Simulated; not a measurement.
Input for Hf-slab on MoSSe (a single-point run at fixed geometry) (MoSSe trigonal-prismatic (1H); with Se of the lower layer towards Hf of the upper; facing atoms over hollows or bridges; layers strained to one cell):

Input:
```yaml
crystal:
  lattice:
    - [3.217135494, 0.0, 0.0]
    - [-1.608567747, 2.786121065, 0.0]
    - [0.0, 0.0, 31.65]
  atoms:
    - { symbol: S, position: [0.666666667, 0.333333333, 0.299604672] }
    - { symbol: Mo, position: [0.333333333, 0.666666667, 0.347541554] }
    - { symbol: Se, position: [0.666666667, 0.333333333, 0.405687079] }
    - { symbol: Hf, position: [0.333333333, 0.666666667, 0.468679424] }
    - { symbol: Hf, position: [0.0, 0.0, 0.544338183] }
    - { symbol: Hf, position: [0.333333333, 0.666666667, 0.626413149] }
    - { symbol: Hf, position: [0.0, 0.0, 0.700468939] }
  symmetry: { detect: true }
basis:
  ecutwfc: 500
  ecutrho_ratio: 4
  xc_grid: 4
kpoints:
  mp_grid: { grid: [15, 15, 1] }
hamiltonian:
  xc: r2scan
  dispersion: none
  pseudopotentials: { kind: paw }
scf:
  n_extra_bands: 24
  occupations: { method: fermi_dirac, width: 0.05 }
  convergence: { dr2_threshold: 0.000000001 }
output:
  eigenvalues: true
efield:
  axis: 3
  dipole_correction: true
```

Method: r2SCAN (plane waves to 500 eV, PAW). Spin–orbit coupling is left out; the runs are not spin-polarised. Its k-point mesh 15×15×1, Fermi–Dirac width 0.05 eV. A dipole correction is on.

Task: Write the closing report of this run, without the band table and long remarks, to eight decimals at most.

Result: 
```
SCF converged after 19 iterations
an eigenvalue changed by more than its tolerance at an iteration that met the thresholds in force, so the SCF went on 2 times, its first undamped step at …
Free energy (F): -74284.972105 eV
Harris-Foulkes:  -74284.972105 eV  (|F-HF|=1.02e-9)
Internal energy: -74284.920547 eV  (E = F + TS)
E sigma→0 (E₀):  -74284.946326 eV
Entropy (-TS):   -0.051557 eV (-7.365 meV/atom)
Fermi energy:    6.532072 eV
Dipole field:    D = 0.017061 V/Å  (p = 0.026748 e·Å, saw-weighted, corrected)
Work function:   Φ+ = 4.4343 eV   Φ− = 4.9743 eV
Levels:          The Fermi level and band energies are counted from a zero that moves with the ramp; work functions are not
--- Per-component energies (eV) ---
  E_band       = -2051.312806
  E_kinetic    = 2369.086881
  E_local      = -364287.162388  (includes V_loc(G=0)·N_el)
  E_nonlocal   = -5418.448351
  E_hartree    = 180547.886921
  E_xc         = -1503.434742
  E_vxc        = -1631.905870  (∫ρ·V_xc dr)
  E_paw        = -33561.090877  (= ΣΔE_a)
  E_vpaw       = 5738.823371  (= ΣTr[D̂ρ^β])
  E_aug_tail   = -0.000205  (compensation charges beyond the density's cutoff)
  E_vtau       = 84.665374  (kinetic-family band-sum trace: ∫τ·v_τ [+ j·A + Jᵃ·Aᵃ] dr)
  E_efield     = 0.000228  (sawtooth field / dipole correction)
  E_vefield    = -2.152169  (∫n·V_field dr)
  E_ewald      = 147569.051639
  E_core_change = -0.809653  (= ΣΔE_core)
  E_smearing   = -0.051557  (= −TS)
  E_closure    = 0.000000  (closes the sum)
  Σ components = -74284.972105   (vs F -74284.972105, Δ=0.00e0)
```

Cost: roughly 5 core-minutes.
